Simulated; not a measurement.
**Dielectric-response calculation of GeO₂ (P3_221, 9 atoms in the cell) at several settings**

```yaml
crystal:
  lattice:
    - [4.85389, 0.00000, 0.00000]
    - [-2.42695, 4.20359, 0.00000]
    - [0.00000, 0.00000, 5.53138]
  atoms:
    - { symbol: Ge, position: [0.55154, 0.55154, 0.50000] }
    - { symbol: Ge, position: [0.44846, 0.00000, 0.16667] }
    - { symbol: Ge, position: [0.00000, 0.44846, 0.83333] }
    - { symbol: O, position: [0.30593, 0.39511, 0.74468] }
    - { symbol: O, position: [0.60489, 0.91082, 0.41135] }
    - { symbol: O, position: [0.08918, 0.69407, 0.07801] }
    - { symbol: O, position: [0.39511, 0.30593, 0.25532] }
    - { symbol: O, position: [0.91082, 0.60489, 0.58865] }
    - { symbol: O, position: [0.69407, 0.08918, 0.92199] }
```

Base: PBE, PAW files. Its settings: basis.ecutwfc = 420 eV; kpoints.mp_grid.grid = 6 6 5; hamiltonian.xc = pbe; hamiltonian.pseudopotentials = {kind: paw} (the program's default PAW files); scf.occupations.method = gaussian; scf.occupations.width = 0.01 eV. Starting volume 12.54 Å³ per atom.

Each line gives the change from the base single point and the result:

- scf.occupations.method: gaussian → fixed; scf.occupations.width: 0.01 eV → default; dielectric: default → true: ε∞ at this k-point mesh, which may be far from converged in small-gap cells (xx, yy, zz) 3.01, 3.01, 3.10; Born charges at this mesh (mean of the diagonal, e) Ge 3.43, Ge 3.43, Ge 3.43, O -1.72, O -1.72, O -1.72, O -1.72, O -1.72, O -1.72.
- kpoints.mp_grid.grid: 6 6 5 → 4 4 3; scf.occupations.method: gaussian → fixed; scf.occupations.width: 0.01 eV → default; dielectric: default → true: ε∞ at this k-point mesh, which may be far from converged in small-gap cells (xx, yy, zz) 3.01, 3.01, 3.10; Born charges at this mesh (mean of the diagonal, e) Ge 3.43, Ge 3.43, Ge 3.43, O -1.72, O -1.72, O -1.72, O -1.72, O -1.72, O -1.72.

The starting cell comes from a database of computed structures (which also holds hypothetical and non-ambient phases and stackings), without a prior relaxation at this level. Its lattice was rescaled by a random factor within 2.5 % of one. In the base run, with a pressure of about 21 GPa the cell is away from its equilibrium volume at this level. In the base run, forces exceed 1 eV/Å.

Frequencies and response belong to this unrelaxed cell.

Left out of this page: 1 run of the series stopped by limits of time or memory.

Keys are those of the program.
